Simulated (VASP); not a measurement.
**HfS2: energy against strain**

HfS2 (1T layered, P-3m1, 21.963 Å³/atom and stress up to 0.11 GPa in the relaxed cell, c along z) under an equal strain ε along x and y, with z held. PBEsol in VASP (plane waves, PAW), 480 eV, 10×10×6 Γ-centred mesh, Gaussian smearing 0.05 eV; ions are relaxed, or left where forces stay under 0.02 eV/Å, within the symmetry of each cell.

Here s stands for strain and y for E less E0.

```
strain (%)  E less E0 (meV/atom)
----------  --------------------
-3.00                          ?
-1.50                       5.21
-1.00                       2.25
-0.50                       0.54
0.00                        0.00
0.50                        0.60
1.00                        2.32
1.50                        5.12
```

Fit y of the 7 rows that show it with a parabola. Least squares gives y = -0.005 - 0.0050·s + 2.2967·s². Residuals (row less fit): 0.040, -0.047, -0.032, 0.005, 0.033, 0.033, -0.035; standard error 0.045 (degrees of freedom: 4). Twice the quadratic coefficient over the volume, 2 × 2.2967 meV × 10⁴ × 0.1602 / 21.963 Å³, is the elastic constants 2(C11 + C12) = 335 ± 3 GPa (± standard error of the fit, which holds the terms cut off).

### Question
Estimate the missing y (s = -3.00); what did the run itself give?

### Answer
y = -0.005 - 0.0050 × (-3.0) + 2.2967 × (-3.0)² = 20.680 meV/atom. The calculation gives 21.80 meV/atom, 1.120 meV/atom above the prediction (5.1 % of the range of y in the table). The row lies outside the fitted rows, so this is an extrapolation. From the scatter of the fitted rows alone, a prediction at this place has a standard error of 0.174 meV/atom, so the miss is 6.4 times that.

A polynomial of degree 3 through the 11 other runs of the series gives 21.78 there, so most of the miss is curvature that the fit leaves out. For HfS2: without a dispersion term in the relaxation, distances and binding between the weakly bound layers, chains or molecules are unreliable, and so is what depends on them. Rows are the converged runs of the series near zero and its far end, less any whose ions stayed unrelaxed beside relaxed ones; series whose fitted rows scatter by over a few per cent of the range, as at a crossing or softening among them, aren't shown in this form. Most that stay on the fit to the last digits aren't either.
